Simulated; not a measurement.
Starting structure for a constructed model of the (111) surface of fcc Al, a layer of Ta in place of the second plane (bottom of the slab: a bare face, its two planes held).

```xyz
6
Lattice="2.8581 0.0000 0.0000 -1.4290 2.4752 0.0000 0.0000 0.0000 28.5000" Properties=species:S:1:pos:R:3 pbc="T T T"
Al     0.0000     1.6501     8.1219
Al     1.4290     0.8251    10.4556
Al     0.0000     0.0000    12.7892
Al     0.0000     1.6501    15.1228
Ta     1.4290     0.8251    17.7504
Al     0.0000     0.0000    20.3781
```

Computed with PBE (plane waves to 420 eV, PAW).

Slab: 6 atoms, 12.3 Å thick at the start with caps and adatoms (thin: gaps and levels are the slab's own); k 15x15x1, smearing 0.1 eV, dipole-corrected; 2 atoms held, the rest relaxed; symmetry of the start imposed; no spin, no spin-orbit, no U. Held atoms (counted from 1): 1, 2.

Question: Which atoms move most when this structure relaxes, how far, and what energy is gained?

Answer: the energy falls by 0.31 eV. In PBE it lies 0.13 eV a 1x1 cell over the lowest computed structure of the same composition (a layer of Ta in place of the third plane). Moves over a fifth of the largest (Å, atoms counted from 1):

```
atom    Δx    Δy     Δz
----  ----  ----  -----
Al6   0.00  0.00  -0.56
Ta5   0.00  0.00  -0.32
```

Path of the relaxation:

```json
[
 {"step": "1", "E − E_final (eV)": "0.309", "largest force component (eV/Å)": "1.066"},
 {"step": "2", "E − E_final (eV)": "0.062", "largest force component (eV/Å)": "0.483"},
 {"step": "3", "E − E_final (eV)": "0.016", "largest force component (eV/Å)": "0.229"},
 {"step": "4", "E − E_final (eV)": "0.002", "largest force component (eV/Å)": "0.034"},
 {"step": "5", "E − E_final (eV)": "0.000", "largest force component (eV/Å)": "0.017"}
]
```
